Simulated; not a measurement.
**Amorphous IGZO (In$_{9}$Ga$_{9}$Zn$_{9}$O$_{35}$)**

The cell was made by melting and quenching with the CHGNet potential and then relaxed with DFT. O atoms were pushed apart under 1.9 Å during the dynamics, to hinder bonds among them. The hot cell started wider than the set density and was brought back towards it in steps. It is the lowest in DFT energy of 2 quenches. It is a model cell: composition and starting density were chosen by hand, and all elements were melted together. No dispersion term was used. Cycles of charging and discharging annealed it further.

Calculation: PBE, scalar-relativistic without spin-orbit coupling (plane waves to 420 eV, PAW). Geometry, pressure, stress and energy are those of the PBE run. Its sampling: a 2×2×2 Γ-centred mesh; Fermi-Dirac width 0.02 eV; no spin polarisation. The usual formal charges leave 2 electrons over, so the level spacing at the Fermi energy parts defect or band states and needn't be the band gap. The spare electrons fill defect levels or the bottom of the conduction band, and the levels at the Fermi energy are partly filled.

The number of atoms in the cell comes out as 62. The density (held, not predicted) is 5.97 g/cm³ and the volume per atom is 12.61 Å³. The pressure on a 2×2×2 Γ-centred mesh comes out as -0.23 GPa, the largest force and stress component on that mesh (the relaxation ran on the zone centre alone) is 0.14 eV/Å and 1.7 GPa and the energy relative to spinel ZnGa2O4 + bixbyite In2O3 + wurtzite ZnO + tetragonal indium (lowest mix at this level among the phases computed, not always the ambient ones) comes out as 15.9 kJ/mol of atoms. The level spacing at the Fermi energy on a 2×2×2 Γ-centred mesh (PBE) is within the smearing (under twice its width).

Cut-offs for bonds: In-In 3.12 Å, In-Ga 2.90 Å, In-Zn 2.90 Å, In-O 2.78 Å, Ga-Ga 2.68 Å, Ga-Zn 2.68 Å, Ga-O 2.48 Å, Zn-Zn 2.68 Å, Zn-O 2.40 Å, O-O 1.58 Å. Two cations that share two anions don't count as bonded, nor two that share one unless they lie closer than In-In 3.04 Å, In-Ga 2.82 Å, In-Zn 2.82 Å, Ga-Ga 2.61 Å, Ga-Zn 2.61 Å, Zn-Zn 2.61 Å.

The mean coordination of In by anions is 5.44 (5 with 5, 4 with 6). The mean coordination of Ga by anions is 4.56 (4 with 4, 5 with 5), the mean coordination of Zn by anions comes out as 3.89 (1 with 3, 8 with 4) and the mean coordination of O comes out as 3.57 (15 with 3, 20 with 4). The mean In-O bond comes out as 2.231 Å (spread 0.117 Å, 49 counted) and the mean Ga-O bond is 1.961 Å (spread 0.104 Å, 41 counted).

Its density started from a set value of 5.97 g/cm³. The quench (nominally 320 K/ps over its main leg) was far faster than any real one, so the model tends to hold more defects than a real film. A cell of this size samples the disorder only roughly. The volume was held where the preparation left it, at a PBE pressure of -0.2 GPa (tension). Stress components on the final sampling reach 1.7 GPa. On a 2×2×2 Γ-centred mesh force components of up to 0.14 eV/Å stay, since the relaxation ran on the zone centre alone. Cycles of charging lowered its energy after that relaxation.
